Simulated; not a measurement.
Start of a relaxation of (GaN)2/(InN)6 zinc blende (110) superlattice on InN (GaN and InN held in this type, which need not be the stable form):

```
CELL_PARAMETERS angstrom
      3.57021     0.00000     0.00000
      0.00000     5.04860     0.00000
      0.00000     0.00000    13.67991
ATOMIC_POSITIONS crystal
  Ga 0.00000 0.00000 0.00000
  N  0.50000 0.25000 0.00000
  Ga 0.50000 0.50000 0.10853
  N  0.00000 0.75000 0.10853
  In 0.00000 0.00000 0.22804
  N  0.50000 0.25000 0.22804
  In 0.50000 0.50000 0.35853
  N  0.00000 0.75000 0.35853
  In 0.00000 0.00000 0.48902
  N  0.50000 0.25000 0.48902
  In 0.50000 0.50000 0.61951
  N  0.00000 0.75000 0.61951
  In 0.00000 0.00000 0.75000
  N  0.50000 0.25000 0.75000
  In 0.50000 0.50000 0.88049
  N  0.00000 0.75000 0.88049
```

These are PBE (plane waves to 420 eV, PAW) values and carry that method's errors. Scalar-relativistic, without spin–orbit coupling. Its k-point mesh 9×6×3, Fermi–Dirac width 0.01 eV.

Held fixed: cell quantities a, b, angles; free forces relaxed under 0.02 eV/Å.

Problem. What does it relax into, and how much energy is released?

Solution. The energy falls by 0.450 eV, and the end has space group Pmn2_1, which the start had and the run cannot lower.

```
CELL_PARAMETERS angstrom
      3.57021     0.00000     0.00000
      0.00000     5.04860     0.00000
      0.00000     0.00000    13.76882
ATOMIC_POSITIONS crystal
  Ga 0.00000 0.98555 0.99777
  N  0.50000 0.21494 0.00236
  Ga 0.50000 0.48555 0.11075
  N  0.00000 0.71494 0.10616
  In 0.00000 0.00140 0.22934
  N  0.50000 0.26156 0.22842
  In 0.50000 0.50811 0.35931
  N  0.00000 0.75939 0.36054
  In 0.00000 0.00960 0.48975
  N  0.50000 0.25945 0.48916
  In 0.50000 0.50960 0.61877
  N  0.00000 0.75945 0.61936
  In 0.00000 0.00811 0.74921
  N  0.50000 0.25939 0.74799
  In 0.50000 0.50140 0.87919
  N  0.00000 0.76156 0.88011
```
